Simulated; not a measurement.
LiCl (rock salt), cell Li32Cl32, started from the crystal [in the run: it stayed crystalline; mean temperature 664 K (target 660 K); density 1.78 g/cm³, volume +17 % from the start crystal's], 660 K. 24 frames were taken from MD with PBE and computed both with PBE and with the machine-learned potential CHGNet 0.3.0 in ASE.

plane-wave cutoff: 420 eV
k-points: Γ only
Fermi-Dirac width: 0.057 eV
spin: not polarised; no spin-orbit coupling

Preparation at the same level, by Langevin dynamics: warm 0.06 ps from 1320 K down to 660 K; settle 2.25 ps at 660 K, volume free; hold 0.38 ps at 660 K. A crystal that survives a few picoseconds in a small periodic cell needn't be the stable phase at this temperature. Nuclei are classical, so zero-point motion is missing. On the run's last frame a denser k-mesh moved the forces by 0.003 eV/Å rms, the static pressure by -0.07 GPa and the free energy by -2 meV/atom, which is about how far such values are converged. Warnings of the run: stress scf threshold loose, symmetry auto disabled.

Task: How well does the machine-learned potential reproduce the DFT forces, energies and pressure here?

Result: 
```
Item                                                      Value
--------------------------------------  -----------------------
rms force component in DFT                            0.37 eV/Å
rms force difference, CHGNet less DFT                0.076 eV/Å
relative force difference                                  20 %
slope of CHGNet against DFT forces                         0.86
rms difference of relative energies                1.9 meV/atom
spread of DFT energies over the frames             5.7 meV/atom
static pressure, CHGNet less DFT                      -0.01 GPa
force difference by element             Cl 0.087, Li 0.063 eV/Å
```
Forces are off by 20 % of their rms size; a slope under 1 means that the potential is too soft. The potential was trained on another code's PBE and PBE+U relaxation paths of database crystals (MPtrj), so part of the difference may be that of settings. The k-mesh explains little of the force difference: a denser one moves the DFT forces of one frame by only 0.003 eV/Å rms. It moves the pressure by -0.07 GPa, more than the pressure difference in the table.
